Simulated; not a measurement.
This concerns the formation energy of Li2MgH4 (spinel, Fd-3m) from the elements. Reaction: Mg (hcp) + 2 Li (bcc) + 2 H2 (gas) → Li2MgH4 (spinel). Negative: the products are lower in energy. The value is per atom of the solid.

Li2MgH4 (spinel, Fd-3m), 14 atoms in the cell; this is a structure built by hand that this text hasn't matched to a measured one, k-point mesh 8×8×8 on the run's own vectors.
```xyz
14
Lattice="0.0000 4.0570 4.0570 4.0570 0.0000 4.0570 4.0570 4.0570 0.0000" Properties=species:S:1:pos:R:3 pbc="T T T"
Li     3.0427     3.0427     5.0712
Li     5.0712     3.0427     3.0427
Li     3.0427     5.0712     3.0427
Li     5.0712     5.0712     5.0712
Mg     0.0000     0.0000     0.0000
Mg     2.0285     2.0285     2.0285
H      5.0109     5.0109     3.1030
H      3.1030     5.0109     5.0109
H      5.0109     3.1030     5.0109
H      3.1030     3.1030     3.1030
H      5.1315     5.1315     7.0394
H      7.0394     5.1315     5.1315
H      5.1315     7.0394     5.1315
H      7.0394     7.0394     7.0394
```

Mg (hcp, P6₃/mmc), 2 atoms in the cell, k-point mesh 24×24×12 on the run's own vectors. Conventional cell: a = 3.195 Å, b = 3.195 Å, c = 5.197 Å, α = 90.00°, β = 90.00°, γ = 120.00°.

Li (bcc, Im-3m), 1 atom in the cell, k-point mesh 24×24×24 on the run's own vectors. Conventional cell: a = b = c = 3.4393 Å, α = β = γ = 90.00°.

An isolated H2 molecule (singlet) in a box of 11 × 11 × 13 Å.

Computed with an electronic-structure code (plane waves, PAW), the program's default PAW set, cutoff 420 eV. The structures are at rest with PBE; other levels are single points on them. HSE06 runs on coarser k-point meshes, mended by the PBE difference between the two meshes. Some cells are metallic or hold partly filled levels, where a hybrid on a coarse mesh is less sure. Neutral cells; Fermi-Dirac smearing of at most 0.10 eV in the solids, energies taken to zero width. The lattices are those relaxed with PBE, so at other levels the solids can be strained, which can widen or narrow the spread. A dispersion term (D3(BJ), or D4 for r2SCAN) was computed beside these levels and is taken off wherever the name lacks it. Static lattices, no vibrational contributions. The structures are the rest points that the relaxations reached, not proven lowest.

Task: Predict the value from PBE.

Result: -0.29 eV/atom, for Mg (hcp) + 2 Li (bcc) + 2 H2 (gas) → Li2MgH4 (spinel).

Task: List the value at the remaining levels and say how far they part.

Result: 
```tsv
Method	value (eV/atom)	less PBE
HSE06	-0.32	-0.03
```

The levels span 0.03 eV/atom, from HSE06 (-0.32) to PBE (-0.29).

The program is an electronic-structure code.
